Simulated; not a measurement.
Take TiB2 (space group P6/mmm, No. 191; relaxed with 0.1 eV smearing) as the base.

```xyz
3
Lattice="3.0324 0.0000 0.0000 -1.5162 2.6261 0.0000 0.0000 0.0000 3.2238" Properties=species:S:1:pos:R:3 pbc="T T T"
Ti     0.0000     0.0000     0.0000
B      1.5162     0.8754     1.6119
B      0.0000     1.7507     1.6119
```

Cartesian axes are those of the cell as printed.

Method: DFT with PBE, PAW potentials and a 420 eV plane-wave cutoff, no spin-orbit coupling.

It is then changed as follows: the cell is compressed by 2.00 % along x with no lateral relaxation; the atoms relax in the strained cell.

Predict the stress tensor and what it implies for the stiffness.

Stress of the strained cell less that of the base (GPa, compression positive):
```
   13.8     0.0     0.0
    0.0     1.4     0.0
    0.0     0.0     2.2
```

Then −Δσ_ii/ε with ε = -0.0200 gives secant stiffness values (nonlinear terms included at this strain): C11 ≈ 690 GPa, C12 ≈ 72 GPa and C13 ≈ 110 GPa.

As a check, the harmonic strain energy −½ V₀ Δσ:ε is 7.4 meV/atom; the computed energy rise is 7.2 meV/atom.

Stability against distortions was not tested. All final runs are without spin polarisation.
